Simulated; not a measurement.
**The (110) surface of zinc-blende BP in its 1x1 cell (cut with top plane B + P, bottom plane B + P), outermost plane spacing 1.61 Å in the ideal cut**

Calculation: r2SCAN, at the PBE geometry (plane waves to 500 eV, PAW).

Model: 16-atom slab, B8P8, 11.3 Å thick at the start, 8x6x1 mesh, Fermi-Dirac 0.025 eV, dipole correction, single point; on the structure that PBE left under its start's symmetry; no spin, no spin-orbit, no U.

```json
{
 "surface energy (mean of both faces)": "2.09 J/m²",
 "ionisation potential (bulk valence edge below the top vacuum level)": "5.66 eV",
 "electron affinity (the ionisation potential less the bulk band gap)": "4.24 eV",
 "gap_of_the_slab_on_its_k_mesh": "0.67 eV",
 "highest_filled_level_below_the_top_vacuum_level": "5.72 eV",
 "cost": "around 80 core-seconds (rough)"
}
```
